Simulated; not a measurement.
Band structure of Hf₂HC (R-3m, 4 atoms in the cell).

```
CELL_PARAMETERS angstrom
      1.64565     0.95011     5.17841
     -1.64565     0.95011     5.17841
      0.00000    -1.90023     5.17841
ATOMIC_POSITIONS crystal
  Hf 0.75545 0.75545 0.75545
  Hf 0.24455 0.24455 0.24455
  H  0.00000 0.00000 0.00000
  C  0.50000 0.50000 0.50000
```

Method of the run: PBEsol, PAW files made with PBE (plane waves).

Settings: basis.ecutwfc = 420 eV; kpoints.mp_grid.grid = 11 11 11; hamiltonian.xc = pbesol; hamiltonian.pseudopotentials = {kind: paw} (the program's default PAW files); scf.occupations.method = gaussian; scf.occupations.width = 0.1 eV; kpoints.band_path.path = [[0.0, 0.0, 0.0], [0.5, 0.0, 0.0], [0.5, 0.18910892, -0.18910892]]; kpoints.band_path.npoints = 8.

The starting cell comes from a database of computed structures (which also holds hypothetical and non-ambient phases and stackings), without a prior relaxation at this level. Spin-orbit coupling is off.

Levels in eV from the Fermi level, bands 26 to 33:
```csv
point,26,27,28,29,30,31,32,33
Γ,-3.10,-3.10,0.73,0.73,1.50,3.31,3.31,4.18
L,-3.05,-2.72,-2.01,-0.61,2.43,2.55,4.28,4.97
B1,-4.07,-2.91,-1.07,-0.02,1.12,2.13,4.15,5.41
```

Bands cross the Fermi level along this path, so the cell is metallic at this level.

Keys are those of the program.
